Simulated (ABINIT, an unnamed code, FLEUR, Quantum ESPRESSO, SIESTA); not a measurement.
**Code comparison for LaC2 (I4/mmm, 3 atoms in the cell)**

Self-consistent single point.

```xyz
3
Lattice="-1.9772 1.9772 3.2882 1.9772 -1.9772 3.2882 1.9772 1.9772 -3.2882" Properties=species:S:1:pos:R:3 pbc="T T T"
La     0.0000     0.0000     0.0000
C      0.0000     0.0000     2.6428
C      0.0000     0.0000     3.9337
```

All programs got the same cell, k-point mesh and kind of occupations (in the unnamed code's words: kpoints.mp_grid.grid = 14 14 14; scf.occupations.method = fermi_dirac; scf.occupations.width = 0.0073 Ry); potentials, basis and cutoffs are each program's usual ones.

| code | model | pressure (GPa) | largest force (eV/Å) | k-points | cutoff |
|---|---|---|---|---|---|
| Quantum ESPRESSO | PBEsol, GBRV 1.5 ultrasoft (PBESOL) pseudopotentials | -2.92 | 0.468 | 244 | 40 Ry |
| unnamed code | PBEsol, PAW files made with PBE | -3.25 | 0.255 | 244 | default |
| SIESTA | GGA PBEsol, numerical atomic orbitals DZP, PseudoDojo PBEsol standard norm-conserving potentials (rewritten from UPF to PSML) | 0.94 | 2.026 | 1484 | grid 350 Ry |
| FLEUR | PBEsol, all-electron FLAPW (FLEUR), scalar-relativistic valence | – | 0.440 | 244 | Kmax 4.8 1/bohr |
| ABINIT | PBEsol, PAW (JTH v2.0 PBE PAW, files made for PBE) | -2.75 | 0.346 | 244 | 26 Ha |

A dash marks a value that a program does not give, or that is left out as unsure.

The spread over the programs that give each value: pressure within 4.19 GPa; largest force within 1.771 eV/Å.

The starting cell comes from a database of computed structures (which also holds hypothetical and non-ambient phases and stackings), without a prior relaxation at this level. Its lattice was rescaled by a random factor within 2.5 % of one. On the unnamed code's run: In the base run, with a pressure of about -3 GPa the cell is away from its equilibrium volume at this level.

Q: Why do the programs differ, and what cannot be compared?

A: Differences of this kind can come from the potentials, where these differ, and from what each basis and cutoff leave unconverged. The zero of total energies and Fermi levels follows the potentials and each program's conventions, so they are not compared here. SIESTA uses small atom-centred bases, whose incompleteness enters pressures, forces and empty levels differently from a plane-wave cutoff. FLEUR treats all electrons, but the usual bases taken here (sphere radii, linearisation, local orbitals, empty states) were not tested for convergence, so the values are no reference for the others. The unnamed code's pressure is given at a fixed set of plane waves, as the other plane-wave codes print theirs; with its correction for the finite basis it is -3.12 GPa. The unnamed code's smearing width was typed in Ry to four decimals, so it matches the others to a few per cent. The programs reduce the same mesh by symmetry to different extents, which changes the work and not the result. In the pressure, SIESTA (by 3.86) lies more than 1 GPa from the median of the plane-wave programs.

The unnamed code is a first-principles code.

Keys are those of the unnamed code.
